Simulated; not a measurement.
Consider Bi$_{2}$Te$_{3}$ in the Bi2Te3 type structure (space group R-3m, No. 166; a = 4.387 Å, c = 30.286 Å (hexagonal axes)).

Modification: a free-standing slab of 1 layer (5 atoms, 5 a layer) is cut normal to the stacking axis, with 15 Å of vacuum and the in-plane cell relaxed.

Levels (PAW): PBE-D3(BJ) (420 eV, no spin-orbit coupling); r2SCAN (500 eV, scalar-relativistic without spin-orbit coupling); HSE06 (420 eV, spin-orbit coupling left out); PBE+SOC (420 eV, noncollinear with spin-orbit coupling).

One geometry, relaxed with PBE-D3(BJ), under each level:

Notes on the quantities. electron mass: in plane.

| level | band gap | lowest conduction level above the VBM at special points | electron mass |
|---|---|---|---|
| PBE-D3(BJ) | 1.06 eV | Γ 1.06 eV; M 1.54 eV; K 1.92 eV | 0.093 mₑ (at Γ) |
| r2SCAN | 1.36 eV | Γ 1.36 eV; M 1.76 eV; K 2.14 eV | – |
| HSE06 | 1.52 eV | Γ 1.52 eV; M 1.98 eV; K 2.38 eV | – |
| PBE+SOC | … | … | … |

Task: Give the withheld PBE+SOC results.

Result: 
- PBE+SOC, band gap: 0.25 eV
- PBE+SOC, lowest conduction level above the VBM at special points: Γ 0.25 eV; M 1.08 eV; K 1.56 eV
- PBE+SOC, electron mass: 0.076 mₑ (at Γ)

Single points use the geometry relaxed with PBE-D3(BJ). HSE06 gaps are upper bounds (no full band path). The spin-orbit shifts are approximate. With Bi and Te present, leaving out spin-orbit coupling can change the band edges. Effective masses come from finite differences of ±0.01 Å⁻¹. Stability against distortions was not tested. The zero or small gap of Bi2Te3 can change with the level of theory. Labels are those of the standard path for the cell's own space group.
